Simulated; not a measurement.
Crystal: PbSe (Fm-3m, rock salt, 2 atoms a cell, 28.9 Å³ an atom); both levels run on this one cell.

Complex bands along the normal of (111) by the program (plane waves, PAW, no spin-orbit coupling). r2SCAN gives a gap of 0.59 eV and a slowest mid-gap decay of 0.081 1/Å.

Problem. What does PBE give on the same cell, and what does that do to the current through 2 nm?

Solution. Gap 0.31 eV, κ = 0.048 1/Å. The mid-gap transmission through 2 nm changes by exp(2 × 20 × (0.081 − 0.048)) = a factor of 3.7 against r2SCAN.

The program is a quantum-chemistry and plane-wave code.
